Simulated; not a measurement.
An unnamed-code run: Si with a change (uniaxial strain ε_zz = −2.50 %); PBE (unnamed code, PAW, spin-orbit coupling left out).

Input:

Unnamed-code input:
```yaml
crystal:
  lattice:
    - [0, 2.7351544406, 2.6667755796]
    - [2.7351544406, 0, 2.6667755796]
    - [2.7351544406, 2.7351544406, 0]
  atoms:
    - { symbol: Si, position: [0, 0, 0] }
    - { symbol: Si, position: [0.25, 0.25, 0.25] }
basis: { ecutwfc: 420, ecutrho_ratio: 4, xc_grid: 2, fft_grid_basis: typed }
kpoints: { mp_grid: { grid: [10, 10, 10] } }
hamiltonian:
  xc: pbe
  dispersion: none
  pseudopotentials: { kind: paw }
scf: { occupations: { method: fermi_dirac, width: 0.05 }, convergence: { dr2_threshold: 0.0000000002 } }
relax: { f_tol: 0.005, max_steps: 50 }
output: { forces: true, stress: true }
checkpoint: { write: state.ck, write_every: 1000 }
```

Output:

```
Relaxation: its limit of steps is 50 (relax.max_steps)
WARN dft: RAYON_NUM_THREADS=1 ignored (pool sized by the plan → 1); use --threads N
Pseudopotentials: kind: paw
Pseudopotential: Si, paw, valence charge 4
Functional definition: PBE
Crystal: 2 atoms, lattice volume = 39.901 Å³
Basis set: ecut = 420 eV, 781 PW (Γ), exchange–correlation on 54×54×54 points (8 copies of the dense FFT grid, shifted against one another)
Bands: 8, of which v1, the nominal top of the filled ones, is band 4 counted from 1 (3 counted from 0)
Symmetry: 16 space group operations
Space group: I41/amd (ITA 141), of the structure as read, at distance tolerance 3.4e-5 Å
k-points: 102 of 1000
Initial density: superposition of atomic densities (neutral atoms: chi_scale 0, normalization atom), corrected by the library's trained network
Initial wavefunctions: pseudopotential atomic-orbital guess
Eigensolver: davidson
Functional: x = pbe(κ = 0.804, μ = 0.2195149727645171), c = pbe(β = 0.06672455060314922)
SCF iter   1: F=—  HF=-1271.606888 eV  |F-HF|=—  |Δ(HF+E_count)|=         —  Δρ=1.11e-3  dr2=2.53e-4  ethr=1.77e-3  ⟨swp⟩=6.1  Hψ=7286  notcnv=0
all-band conjugate gradients solve this SCF's bands
preconditioner: auto → none
SCF iter   2: F=—  HF=-1271.607233 eV  |F-HF|=—  |Δ(HF+E_count)|=   3.45e-4  Δρ=4.73e-4  dr2=4.48e-5  ethr=3.17e-6  ⟨swp⟩=2.2  Hψ=2025  notcnv=0
SCF iter   3: F=—  HF=-1271.607279 eV  |F-HF|=—  |Δ(HF+E_count)|=   4.67e-5  Δρ=8.75e-5  dr2=2.04e-6  ethr=5.60e-7  ⟨swp⟩=2.3  Hψ=1248  notcnv=0
SCF iter   4: F=—  HF=-1271.607280 eV  |F-HF|=—  |Δ(HF+E_count)|=   1.03e-6  Δρ=2.43e-5  dr2=1.84e-7  ethr=2.55e-8  ⟨swp⟩=2.0  Hψ=1194  notcnv=0
SCF iter   5: F=—  HF=-1271.607280 eV  |F-HF|=—  |Δ(HF+E_count)|=   1.36e-7  Δρ=2.36e-6  dr2=1.04e-9  ethr=2.30e-9  ⟨swp⟩=2.0  Hψ=1227  notcnv=0
SCF iter   6: F=-1271.607280 eV  HF=-1271.607280 eV  |F-HF|=5.91e-12  |Δ(HF+E_count)|=  9.84e-10  Δρ=3.62e-7  dr2=3.40e-11  ethr=2.50e-12  ⟨swp⟩=4.8  Hψ=2574  notcnv=0
SCF 1 converged in 6 iterations: F = -1271.607280 eV  dr2 = 3.40e-11
relax step   1: F+E_penalty+E_count = -1271.60728028 eV  Δ(F+E_penalty+E_count) = +0.000e0 eV  max|allowed force component| = 0.000e0 eV/Å  Δτ_max = 0.0000 Å  (6 SCF iters, accepted)
the relaxation is at rest under the 16 symmetry operations that the run kept from its start: a minimum is not shown …
SCF converged after 6 iterations
Free energy (F): -1271.607280 eV
Harris-Foulkes:  -1271.607280 eV  (|F-HF|=5.91e-12)
Internal energy: -1271.607212 eV  (E = F + TS)
E sigma→0 (E₀):  -1271.607246 eV
Entropy (-TS):   -0.000068 eV (-0.034 meV/atom)
Fermi energy:    6.520175 eV
--- Per-component energies (eV) ---
  E_band       = 9.552293
  E_kinetic    = 80.959286
  E_local      = -54.560671  (includes V_loc(G=0)·N_el)
  E_nonlocal   = 52.069387
  E_hartree    = 14.856575
  E_xc         = -110.484944
  E_vxc        = -93.628751  (∫ρ·V_xc dr)
  E_paw        = -1025.624583  (= ΣΔE_a)
  E_vpaw       = -5.000146  (= ΣTr[D̂ρ^β])
  E_aug_tail   = 0.000012  (compensation charges beyond the density's cutoff)
  E_ewald      = -228.822274
  E_smearing   = -0.000068  (= −TS)
  E_closure    = -0.000000  (closes the sum)
  Σ components = -1271.607280   (vs F -1271.607280, Δ=0.00e0)
  [band-id]    e_kinetic+e_local+e_nonlocal+2·e_hartree+e_vxc+e_vpaw+e_augmentation_tail = 9.552267   (vs E_band 9.552293, Δ=-2.68e-5)
--- Forces (eV/Å), atoms counted from 1 ---
  atom   1  Si     0.00000000     0.00000000     0.00000000
  atom   2  Si     0.00000000     0.00000000     0.00000000
  max |Σ_I F_I| component: 0.00e0 eV/Å
--- Stress (GPa, compression-positive) ---
        1.571891       0.000000       0.000000
        0.000000       1.571891       0.000000
        0.000000       0.000000       3.897940
  P = ⅓ Tr σ = 2.3472 GPa (23.472 kbar)
  The stress holds the Pulay correction. Without it, at fixed plane waves, as pw.x and ABINIT print it: P = 2.3243 GPa
  The stress includes an estimate of the error left by incomplete SCF convergence (largest component 0.0001 GPa).
--- Band table ---
  band table: none
--- Relaxed structure (1 steps of the walk, 1 accepted, 0 SCFs on fresh bases) ---
  F+E_penalty+E_count = -1271.60728028 eV   max|allowed force component| = 0.000e0 eV/Å
  atoms:
    - { symbol: Si, position: [0.0, 0.0, 0.0] }
    - { symbol: Si, position: [0.25, 0.25, 0.25] }
```

Whether these cells are dynamically stable was not tested. The cell was made from Si in the diamond structure (space group Fd-3m, No. 227) by this change: uniaxial strain ε_zz = −2.50 %.
